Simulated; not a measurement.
The starting structures come from a database of crystals and need not be the phases stable at ambient conditions.

 Where the default PAW files enter, the runs use the earlier of the program's two default sets.

## Evanescent states of Na2S (Fm-3m, anti-fluorite, not sure to be the ambient phase, 3 atoms a cell, 22.9 Å³ an atom) along the normal of (001)

These are r2SCAN (plane waves, PAW) values and carry that method's errors.

The gap is the functional's own, uncorrected, and κ follows it; spin-orbit coupling is left out.

Energies count from the valence-band top; κ is the least over a 8×8 mesh across the current.

| E (eV) | κ (1/Å) | where |
|---|---|---|
| 0.07 | 0.095 | Γ |
| 0.23 | 0.158 | Γ |
| 0.38 | 0.195 | Γ |
| 0.53 | 0.221 | Γ |
| 0.68 | 0.239 | Γ |
| 0.82 | … | Γ |
| 0.97 | … | Γ |
| 1.12 | … | Γ |
| 1.27 | … | Γ |
| 1.43 | … | Γ |
| 1.57 | … | Γ |
| 1.73 | … | Γ |
| 1.88 | … | Γ |
| 2.02 | … | Γ |
| 2.17 | … | Γ |
| 2.33 | … | Γ |
| 2.48 | 0.206 | Γ |
| 2.62 | 0.185 | Γ |
| 2.77 | 0.157 | Γ |
| 2.92 | 0.119 | Γ |
| 3.08 | 0.053 | Γ |

Q: Some entries are withheld; supply them.

A: 
- 0.82, κ (1/Å): 0.252
- 0.97, κ (1/Å): 0.261
- 1.12, κ (1/Å): 0.267
- 1.27, κ (1/Å): 0.270
- 1.43, κ (1/Å): 0.271
- 1.57, κ (1/Å): 0.269
- 1.73, κ (1/Å): 0.265
- 1.88, κ (1/Å): 0.258
- 2.02, κ (1/Å): 0.249
- 2.17, κ (1/Å): 0.238
- 2.33, κ (1/Å): 0.224
